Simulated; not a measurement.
Base system: Al2O3 in the corundum structure (space group R-3c, No. 167; a = 4.774 Å, c = 13.015 Å (hexagonal axes)). Axes: x lies along a and z along c of the hexagonal cell.

Method: PBEsol, PAW, 420 eV (no spin-orbit coupling).

One thing is altered: the cell is stretched by 2.25 % along z with no lateral relaxation; the atoms relax in the strained cell.

Predict the stress tensor and what it implies for the stiffness.

Stress of the strained cell less that of the base (GPa, compression positive):
```
  -2.38    0.00    0.00
   0.00   -2.38    0.00
   0.00    0.00  -10.13
```

Then −Δσ_ii/ε with ε = 0.0225 gives secant stiffness values (nonlinear terms included at this strain): C33 ≈ 450 GPa, C13 ≈ 106 GPa and C23 ≈ 106 GPa.

As a check, the harmonic strain energy −½ V₀ Δσ:ε is 6.1 meV/atom; the computed energy rise is 6.2 meV/atom.

No phonon test of stability was made.
